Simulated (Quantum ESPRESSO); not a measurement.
## Input and output of a self-consistent single point for NaH2Pd3 (Cmmm, 6 atoms in the cell) (Quantum ESPRESSO)

Method: PBEsol, GBRV 1.5 ultrasoft (PBESOL) pseudopotentials (plane waves; Quantum ESPRESSO 7.5).

Input:

```fortran
&control
    calculation = 'scf'
    prefix = 'pwscf'
    outdir = './tmp'
    pseudo_dir = './'
    tprnfor = .true.
    tstress = .true.
/
&system
    ibrav = 0
    nat = 6
    ntyp = 3
    ecutwfc = 40
    ecutrho = 320
    occupations = 'smearing'
    smearing = 'fd'
    degauss = 0.0073499
/
&electrons
    conv_thr = 1.0d-9
/
ATOMIC_SPECIES
Na    22.9898  na_pbesol_v1.5.uspp.F.UPF
H      1.0080  h_pbesol_v1.4.uspp.F.UPF
Pd   106.4200  pd_pbesol_v1.4.uspp.F.UPF
ATOMIC_POSITIONS crystal
Na    0.5000000000    0.5000000000    0.0000000000
H     0.2156300000    0.7843700000    0.0000000000
H     0.7843700000    0.2156300000    0.0000000000
Pd    0.0000000000    0.0000000000    0.0000000000
Pd    0.5000000000    0.0000000000    0.5000000000
Pd    0.0000000000    0.5000000000    0.5000000000
K_POINTS automatic
5 5 8  0 0 0
CELL_PARAMETERS angstrom
   2.8265700000    -4.3103050000     0.0000000000
   2.8265700000     4.3103050000     0.0000000000
   0.0000000000     0.0000000000     2.8135600000
```

Output (repeated stretches shortened):

```
     Message from routine setup:
     using ibrav=0 with symmetry is DISCOURAGED, use correct ibrav instead
     G-vector sticks info
     --------------------
     sticks:   dense  smooth     PW     G-vecs:    dense   smooth      PW
     Sum        2221    1113    343                44755    15825    2765

     bravais-lattice index     =            0
     lattice parameter (alat)  =       9.7405  a.u.
     unit-cell volume          =     462.6478 (a.u.)^3
     number of atoms/cell      =            6
     number of atomic types    =            3
     number of electrons       =        59.00
     number of Kohn-Sham states=           36
     kinetic-energy cutoff     =      40.0000  Ry
     charge density cutoff     =     320.0000  Ry
     scf convergence threshold =      1.0E-09
     mixing beta               =       0.7000
     number of iterations used =            8  plain     mixing
     Exchange-correlation= SLA  PW   PSX  PSC
                           (   1   4  10   8   0   0   0)

     crystal axes: (cart. coord. in units of alat)
               a(1) = (   0.548376  -0.836232   0.000000 )
               a(2) = (   0.548376   0.836232   0.000000 )
               a(3) = (   0.000000   0.000000   0.545852 )

     reciprocal axes: (cart. coord. in units 2 pi/alat)
               b(1) = (  0.911783 -0.597920  0.000000 )
               b(2) = (  0.911783  0.597920 -0.000000 )
               b(3) = ( -0.000000  0.000000  1.831998 )

     ./na_pbesol_v1.5.uspp.F.UPF
     Pseudo is Ultrasoft, Zval =  9.0
     Using radial grid of  819 points,  5 beta functions with:
     Q(r) pseudized with  8 coefficients,  rinner =    1.250   1.250   1.250
                                                       1.250   1.250

     ./h_pbesol_v1.4.uspp.F.UPF
     Pseudo is Ultrasoft, Zval =  1.0
     Using radial grid of  615 points,  2 beta functions with:
     Q(r) pseudized with  8 coefficients,  rinner =    0.700

     ./pd_pbesol_v1.4.uspp.F.UPF
     Pseudo is Ultrasoft + core correction, Zval = 16.0
     Using radial grid of  887 points,  6 beta functions with:
     Q(r) pseudized with  8 coefficients,  rinner =    1.130   1.130   1.130
                                                       1.130   1.130

     atomic species   valence    mass     pseudopotential
     Na                9.00    22.98980     Na( 1.00)
     H                 1.00     1.00800     H ( 1.00)
     Pd               16.00   106.42000     Pd( 1.00)

      8 Sym. Ops., with inversion, found

   Cartesian axes

     site n.     atom                  positions (alat units)
         1        Na     tau(   1) = (   0.5483760   0.0000000   0.0000000  )
         2        H      tau(   2) = (   0.5483760   0.4755985   0.0000000  )
         3        H      tau(   3) = (   0.5483760  -0.4755985   0.0000000  )
         4        Pd     tau(   4) = (   0.0000000   0.0000000   0.0000000  )
         5        Pd     tau(   5) = (   0.2741880  -0.4181159   0.2729260  )
         6        Pd     tau(   6) = (   0.2741880   0.4181159   0.2729260  )

     number of k points=    45  Fermi-Dirac smearing, width (Ry)=  0.0073
                       cart. coord. in units 2pi/alat
        k(    1) = (   0.0000000   0.0000000   0.0000000), wk =   0.0100000
        k(    2) = (   0.0000000   0.0000000   0.2289998), wk =   0.0200000
        k(    3) = (   0.0000000   0.0000000   0.4579996), wk =   0.0200000
   [... 42 lines left out ...]

     Dense  grid:    44755 G-vectors     FFT dimensions: (  60,  60,  32)

     Smooth grid:    15825 G-vectors     FFT dimensions: (  40,  40,  24)

     Initial potential from superposition of free atoms

     starting charge      57.4935, renormalised to      59.0000

     negative rho (up, down):  2.216E-01 0.000E+00

     Self-consistent Calculation

     iteration #  1     ecut=    40.00 Ry     beta= 0.70
     Davidson diagonalization with overlap
     ethr =  1.00E-02,  avg # of iterations =  2.8

     negative rho (up, down):  2.191E-01 0.000E+00

     total energy              =    -690.97047762 Ry
     estimated scf accuracy    <       4.74794584 Ry

     iteration #  2     ecut=    40.00 Ry     beta= 0.70
     Davidson diagonalization with overlap
     ethr =  8.05E-03,  avg # of iterations =  2.0

     negative rho (up, down):  2.241E-01 0.000E+00

     total energy              =    -692.37834900 Ry
     estimated scf accuracy    <       7.12890408 Ry

     iteration #  3     ecut=    40.00 Ry     beta= 0.70
     Davidson diagonalization with overlap
     ethr =  8.05E-03,  avg # of iterations =  2.0

     negative rho (up, down):  2.245E-01 0.000E+00

     total energy              =    -693.45843234 Ry
     estimated scf accuracy    <       0.06494130 Ry

   [... 6 blocks of this kind left out ...]

     iteration # 10     ecut=    40.00 Ry     beta= 0.70
     Davidson diagonalization with overlap
     ethr =  9.80E-12,  avg # of iterations =  3.0

     negative rho (up, down):  2.253E-01 0.000E+00

     total energy              =    -693.47239031 Ry
     estimated scf accuracy    <          2.2E-09 Ry

     iteration # 11     ecut=    40.00 Ry     beta= 0.70
     Davidson diagonalization with overlap
     ethr =  3.67E-12,  avg # of iterations =  2.0

     negative rho (up, down):  2.253E-01 0.000E+00

     End of self-consistent calculation

          k = 0.0000 0.0000 0.0000 (  1969 PWs)   bands (ev):

   -37.6872 -36.4986 -36.3178 -36.3089 -36.3033 -36.2869 -36.2060 -36.1781
   -36.0011 -35.9450  -9.8042  -9.7854  -9.7141   4.2475   8.5783   8.7600
     8.8987   9.0292   9.3846  10.4594  10.6471  10.7858  11.5759  11.6646
    11.9182  12.0024  12.3860  13.0311  13.0913  13.1310  14.7400  15.3926
    17.6743  18.6785  19.4850  24.5554

          k = 0.0000 0.0000 0.2290 (  1971 PWs)   bands (ev):

   -37.6836 -36.4913 -36.3298 -36.3145 -36.3128 -36.3055 -36.2024 -36.1809
   -36.0012 -35.9704  -9.7993  -9.7804  -9.7544   4.5549   7.9858   9.0356
     9.2195   9.2430   9.4925  10.6376  10.8325  11.0359  11.3794  11.5422
    11.9478  11.9553  12.1365  12.3346  13.0776  13.0791  15.7073  16.2010
    17.7189  18.6698  19.3379  23.2743

   [... 43 blocks of this kind left out ...]

     the Fermi energy is    13.4341 ev

!    total energy              =    -693.47239031 Ry
     estimated scf accuracy    <          4.9E-11 Ry
     smearing contrib. (-TS)   =      -0.00435764 Ry
     internal energy E=F+TS    =    -693.46803267 Ry

     The total energy is F=E-TS. E is the sum of the following terms:
     one-electron contribution =    -250.57305026 Ry
     hartree contribution      =     163.54477895 Ry
     xc contribution           =    -109.06920450 Ry
     ewald contribution        =    -497.37055687 Ry

     convergence has been achieved in  11 iterations

     negative rho (up, down):  2.253E-01 0.000E+00

     Forces acting on atoms (cartesian axes, Ry/au):

     atom    1 type  1   force =     0.00000000    0.00000000    0.00000000
     atom    2 type  2   force =     0.00000000    0.00033344    0.00000000
     atom    3 type  2   force =     0.00000000   -0.00033344    0.00000000
     atom    4 type  3   force =     0.00000000    0.00000000    0.00000000
     atom    5 type  3   force =     0.00000000    0.00000000    0.00000000
     atom    6 type  3   force =     0.00000000    0.00000000    0.00000000

     Total force =     0.000472     Total SCF correction =     0.000001

     negative rho (up, down):  2.253E-01 0.000E+00
          total   stress  (Ry/bohr**3)                   (kbar)     P=      -25.31
  -0.00016751   0.00000000   0.00000000          -24.64        0.00        0.00
   0.00000000  -0.00015067   0.00000000            0.00      -22.16        0.00
   0.00000000   0.00000000  -0.00019792            0.00        0.00      -29.12

   JOB DONE.
```

The run converged in 11 iterations.

The starting cell comes from a database of computed structures (which also holds hypothetical and non-ambient phases and stackings), without a prior relaxation at this level. Spin polarisation is off.

Cost on one core of a shared machine: roughly 40 s.
